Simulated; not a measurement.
Cl on the 1x1 (0001) surface of TiB2 (cut with top plane Ti), one in a 1x1 cell, energies for each (8.0 Å²). Energies are against ½ Cl2(g), without zero-point or thermal terms; each row is named by its start. Symmetry kept Cl over its starting site while its height relaxed, so a row need not be a local minimum.

Method: PBE (plane waves to 420 eV, PAW).

Which site binds most strongly?
A) over B at depth 1.5 Å
B) bridge Ti-Ti (span 3.0 Å)
C) top Ti

A, over B at depth 1.5 Å. Adsorption energies: over B at depth 1.5 Å -3.29 eV; bridge Ti-Ti (span 3.0 Å) -2.79 eV; top Ti -2.13 eV.
